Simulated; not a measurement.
Start of a relaxation of (Ta,Nb)ON alloy cell Nb7TaN8O8 (baddeleyite start), prepared with a machine-learned potential:

```yaml
crystal:
  lattice:
    - [4.16138, 0.00232, 5.18011]
    - [-5.03847, 5.09105, 0.00170]
    - [-5.04190, -5.09445, -0.00012]
  atoms:
    - { symbol: Nb, position: [0.71676, 0.93709, 0.48458] }
    - { symbol: Nb, position: [0.71756, 0.43701, 0.98629] }
    - { symbol: Nb, position: [0.28347, 0.56393, 0.01326] }
    - { symbol: Nb, position: [0.28348, 0.06261, 0.51461] }
    - { symbol: Nb, position: [0.78215, 0.01352, 0.06214] }
    - { symbol: Nb, position: [0.78376, 0.51359, 0.56303] }
    - { symbol: Nb, position: [0.21694, 0.48685, 0.43671] }
    - { symbol: Ta, position: [0.21402, 0.98706, 0.93844] }
    - { symbol: N, position: [0.97394, 0.13507, 0.38950] }
    - { symbol: N, position: [0.97451, 0.63622, 0.89058] }
    - { symbol: N, position: [0.02618, 0.36459, 0.10931] }
    - { symbol: N, position: [0.02722, 0.86663, 0.61149] }
    - { symbol: N, position: [0.52586, 0.60963, 0.36391] }
    - { symbol: N, position: [0.52647, 0.11064, 0.86472] }
    - { symbol: N, position: [0.47204, 0.89184, 0.13347] }
    - { symbol: N, position: [0.47418, 0.39063, 0.63475] }
    - { symbol: O, position: [0.34483, 0.80655, 0.47565] }
    - { symbol: O, position: [0.34365, 0.30399, 0.97592] }
    - { symbol: O, position: [0.65527, 0.69322, 0.02531] }
    - { symbol: O, position: [0.65718, 0.19384, 0.52606] }
    - { symbol: O, position: [0.15600, 0.52396, 0.69391] }
    - { symbol: O, position: [0.15565, 0.02295, 0.19293] }
    - { symbol: O, position: [0.84475, 0.97389, 0.80711] }
    - { symbol: O, position: [0.84413, 0.47470, 0.30631] }
```

These are PBE (plane waves to 420 eV, PAW) values and carry that method's errors. Scalar-relativistic, without spin–orbit coupling; the runs are not spin-polarised. Its k-point mesh 4×4×4, Fermi–Dirac width 0.01 eV.

Held fixed: nothing of the cell; free forces relaxed under 0.03 eV/Å.

Task: What does it relax into, and how much energy is released?

Result: The energy falls by 0.148 eV, and the end has space group P1.

```yaml
crystal:
  lattice:
    - [4.12580, 0.00016, 5.13964]
    - [-5.00527, 5.05733, 0.00752]
    - [-5.00962, -5.06163, 0.01069]
  atoms:
    - { symbol: Nb, position: [0.71920, 0.93818, 0.48594] }
    - { symbol: Nb, position: [0.71986, 0.43857, 0.98758] }
    - { symbol: Nb, position: [0.28072, 0.56155, 0.01239] }
    - { symbol: Nb, position: [0.28031, 0.06133, 0.51246] }
    - { symbol: Nb, position: [0.77980, 0.01254, 0.06098] }
    - { symbol: Nb, position: [0.78031, 0.51220, 0.56113] }
    - { symbol: Nb, position: [0.21975, 0.48761, 0.43854] }
    - { symbol: Ta, position: [0.21715, 0.98707, 0.93874] }
    - { symbol: N, position: [0.97525, 0.13818, 0.39225] }
    - { symbol: N, position: [0.97515, 0.63905, 0.89281] }
    - { symbol: N, position: [0.02487, 0.36229, 0.10659] }
    - { symbol: N, position: [0.02437, 0.86231, 0.60633] }
    - { symbol: N, position: [0.52477, 0.60634, 0.36182] }
    - { symbol: N, position: [0.52392, 0.10664, 0.86268] }
    - { symbol: N, position: [0.47523, 0.89311, 0.13882] }
    - { symbol: N, position: [0.47512, 0.39277, 0.63815] }
    - { symbol: O, position: [0.35007, 0.80505, 0.48387] }
    - { symbol: O, position: [0.34966, 0.30502, 0.98403] }
    - { symbol: O, position: [0.65076, 0.69504, 0.01695] }
    - { symbol: O, position: [0.65092, 0.19486, 0.51710] }
    - { symbol: O, position: [0.15072, 0.51668, 0.69513] }
    - { symbol: O, position: [0.15134, 0.01693, 0.19474] }
    - { symbol: O, position: [0.85090, 0.98334, 0.80589] }
    - { symbol: O, position: [0.84984, 0.48334, 0.30509] }
```
